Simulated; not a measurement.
Start from MgS in the rock salt structure (space group Fm-3m, No. 225; a = 5.1551 Å).

It is then changed as follows: a free-standing slab of 3 layers (6 atoms, 2 a layer) is cut normal to the stacking axis, with 15 Å of vacuum and the in-plane cell relaxed.

Levels (PAW): PBE-D3(BJ) (420 eV, spin-orbit coupling left out); HSE06 (420 eV, without spin-orbit coupling).

The geometry is relaxed with PBE-D3(BJ).

PBE-D3(BJ) lowest conduction level above the VBM at special points: M 2.93 eV; Γ 3.53 eV; X 4.62 eV

**Question.** Predict the lowest conduction level above the VBM at special points from HSE06.

**Answer.** The lowest conduction level above the VBM at special points becomes M 3.97 eV; Γ 4.56 eV; X 5.61 eV (PBE-D3(BJ): M 2.93 eV; Γ 3.53 eV; X 4.62 eV).

Single points use the geometry relaxed with PBE-D3(BJ). The hybrid gap comes from the SCF mesh plus the semilocal run's edge points and a few special points and is an upper bound. The levels and masses belong to the bands next to the band gap. No phonon test of stability was made. The base started in Pnma and relaxed to Fm-3m at this level. k-point labels follow each cell's own Brillouin zone.
